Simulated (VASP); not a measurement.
## Ir: energy against volume

Ir (fcc, Fm-3m, 14.293 Å³/atom and stress up to 0.14 GPa in the relaxed cell, cube axes along x, y and z) under an equal strain ε along all three axes. r2SCAN in VASP (plane waves, PAW), 480 eV, 20×20×20 Γ-centred mesh, Methfessel-Paxton smearing 0.10 eV.

Here V stands for volume and E for E less E0.

| volume (Å³/atom) | E less E0 (meV/atom) | pressure (GPa) |
|---|---|---|
| 13.452 | 65.88 | 26.65 |
| 13.659 | 36.24 | 19.13 |
| 13.868 | 15.72 | 12.17 |
| 14.079 | 3.82 | 5.75 |
| 14.293 | 0.00 | -0.14 |
| 14.508 | 3.79 | -5.61 |
| 14.726 | 14.71 | -10.60 |
| 14.945 | 32.34 | -15.20 |
| 15.167 | 56.25 | -19.42 |
| 15.618 | ? | ? |

The 9 complete rows are fitted with the third-order Birch-Murnaghan form, a cubic in V^(-2/3), E against V. With u = V^(-2/3) - 0.170, the rows have u = 0.006797, 0.005006, 0.003244, 0.001508, -0.000208, -0.001889, -0.003553, -0.005183, -0.006795. Least squares gives E = 0.043 + 503.74·u + 1321319·u² + 4373795·u³. Residuals (row less fit): -0.004, 0.014, -0.011, -0.002, 0.005, 0.013, -0.027, 0.022, -0.006; standard error 0.019 (degrees of freedom: 5). Its minimum lies at u = -0.000191, so V0 = (0.169809)^(-3/2) = 14.29. There d²E/du² = 2638000 and d³E/du³ = 2.624e7, so B0 = (4/9) × 14.29^(-7/3) × 2638000 × 0.160218 = 379 GPa (the last factor turns the table's units into GPa).

Question: Estimate the missing E (V = 15.618); what did the run itself give?

Answer: u = -0.009952, so E = 0.043 + 503.74 × (-0.009952) + 1321319 × (-0.009952)² + 4373795 × (-0.009952)³ = 121.585 meV/atom. The calculation gives 121.33 meV/atom, 0.255 meV/atom below the prediction (0.2 % of the range of E in the table). The row lies outside the fitted rows, so this is an extrapolation. From the scatter of the fitted rows alone, a prediction at this place has a standard error of 0.076 meV/atom, so the miss is 3.4 times that. The fit uses the volumes as rounded in the table, and much of both the scatter and the miss comes from that rounding.

In a metal these values are sensitive to mesh and smearing; energies are taken to zero smearing, stresses follow the free energy. The runs aren't spin-polarised. Spin-orbit coupling is left out, which can shift these values for the heavy elements here. Other structures, which can take over under pressure, weren't tried. The same form fitted to the pressure column gives B0' = 5.2. Rows are the converged runs of the series near zero and its far end; series whose fitted rows scatter by over a few per cent of the range, as at a crossing or softening among them, aren't shown in this form.
